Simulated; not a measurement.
The reference is KNbO3 (space group P4mm, No. 99; a = 3.969 Å, c = 4.067 Å).

The change: cell and atoms relaxed at a pressure of 1.5 GPa.

Levels (PAW): PBEsol (420 eV, without spin-orbit coupling); PBEsol+SOC (420 eV, spin-orbit coupling included).

The geometry is relaxed with PBEsol.

```
Item                           Value
--------------------------  --------
PBEsol pressure             1.50 GPa
PBEsol smallest direct gap   2.43 eV
PBEsol band gap              1.58 eV
```

With PBEsol+SOC at the same geometry, the pressure hardly moves (1.50 GPa against 1.49 GPa); the smallest direct gap decreases by 0.03 eV, from 2.43 eV to 2.40 eV; the band gap stays essentially unchanged (1.58 eV against 1.57 eV).

Single points use the geometry relaxed with PBEsol. The spin-orbit shifts are approximate. Load acts through the strain it causes; cell and atoms are relaxed under it. Stability against distortions was not tested. This is not the structure that KNbO3 has at room temperature and ambient pressure.
